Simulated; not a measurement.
```yaml
crystal:
  lattice:
    - [4.05122, 0.00000, 0.00000]
    - [0.00000, 8.10244, 0.00000]
    - [0.00000, 0.00000, 34.56181]
  atoms:
    - { symbol: Al, position: [0.00000, 0.00000, 0.00218] }
    - { symbol: Ge, position: [0.00000, 0.50000, 0.00084] }
    - { symbol: Ge, position: [0.50000, 0.00000, 0.04152] }
    - { symbol: Ge, position: [0.50000, 0.50000, 0.04303] }
    - { symbol: Ge, position: [0.50000, 0.24518, 0.08388] }
    - { symbol: Ge, position: [0.50000, 0.75482, 0.08388] }
    - { symbol: Ge, position: [0.00000, 0.25267, 0.12578] }
    - { symbol: Ge, position: [0.00000, 0.74733, 0.12578] }
    - { symbol: Ge, position: [0.00000, 0.00000, 0.16691] }
    - { symbol: Ge, position: [0.00000, 0.50000, 0.16809] }
    - { symbol: Ge, position: [0.50000, 0.00000, 0.20886] }
    - { symbol: Ge, position: [0.50000, 0.50000, 0.20987] }
    - { symbol: Ge, position: [0.50000, 0.24853, 0.25114] }
    - { symbol: Ge, position: [0.50000, 0.75147, 0.25114] }
    - { symbol: Ge, position: [0.00000, 0.24838, 0.29295] }
    - { symbol: Ge, position: [0.00000, 0.75162, 0.29295] }
    - { symbol: Ge, position: [0.00000, 0.00000, 0.33541] }
    - { symbol: Ge, position: [0.00000, 0.50000, 0.33409] }
    - { symbol: Ge, position: [0.50000, 0.00000, 0.37739] }
    - { symbol: Ge, position: [0.50000, 0.50000, 0.37561] }
    - { symbol: Ge, position: [0.50000, 0.25424, 0.41832] }
    - { symbol: Ge, position: [0.50000, 0.74576, 0.41832] }
    - { symbol: Ge, position: [0.00000, 0.24236, 0.46008] }
    - { symbol: Ge, position: [0.00000, 0.75764, 0.46008] }
    - { symbol: Al, position: [0.00000, 0.00000, 0.50349] }
    - { symbol: Ge, position: [0.00000, 0.50000, 0.49831] }
    - { symbol: As, position: [0.50000, 0.00000, 0.54483] }
    - { symbol: As, position: [0.50000, 0.50000, 0.54302] }
    - { symbol: Al, position: [0.50000, 0.24899, 0.58528] }
    - { symbol: Al, position: [0.50000, 0.75101, 0.58528] }
    - { symbol: As, position: [0.00000, 0.25259, 0.62674] }
    - { symbol: As, position: [0.00000, 0.74741, 0.62674] }
    - { symbol: Al, position: [0.00000, 0.00000, 0.66760] }
    - { symbol: Al, position: [0.00000, 0.50000, 0.66874] }
    - { symbol: As, position: [0.50000, 0.00000, 0.70914] }
    - { symbol: As, position: [0.50000, 0.50000, 0.71013] }
    - { symbol: Al, position: [0.50000, 0.24863, 0.75103] }
    - { symbol: Al, position: [0.50000, 0.75137, 0.75103] }
    - { symbol: As, position: [0.00000, 0.24836, 0.79250] }
    - { symbol: As, position: [0.00000, 0.75164, 0.79250] }
    - { symbol: Al, position: [0.00000, 0.00000, 0.83454] }
    - { symbol: Al, position: [0.00000, 0.50000, 0.83327] }
    - { symbol: As, position: [0.50000, 0.00000, 0.87631] }
    - { symbol: As, position: [0.50000, 0.50000, 0.87452] }
    - { symbol: Al, position: [0.50000, 0.25394, 0.91679] }
    - { symbol: Al, position: [0.50000, 0.74606, 0.91679] }
    - { symbol: As, position: [0.00000, 0.24935, 0.95824] }
    - { symbol: As, position: [0.00000, 0.75065, 0.95824] }
```

Level of theory: PBE (plane waves to 420 eV, PAW). No spin–orbit coupling; PBE gaps are too small against experiment. Its k-point mesh 8×4×1, Fermi–Dirac width 0.01 eV.

### Question
This cell holds two materials in layers. Name them, and give its gap.

### Answer
A (001) superlattice of 6 double layers of Ge and 6 of AlAs (both in the zinc blende type), in-plane lattice that of AlAs; at each interface one plane holds the two cations half and half, in a 1x2 pattern; the cell holds Al12Ge24As12.
```
Item                                                                                                                     Result
---------------------------------------------------------------------  --------------------------------------------------------
strain of bulk Ge held on this lattice, in plane and along the normal                                     -0.56 %, then +0.32 %
PBE gap of the superlattice over the mesh and listed points off it     under 0.05 eV, a closing that PBE's small gaps can cause
slope of the mean potential energy in Ge                                                                         +0.3 MV/cm × e
slope of the mean potential energy in AlAs                                                                       -0.5 MV/cm × e
```
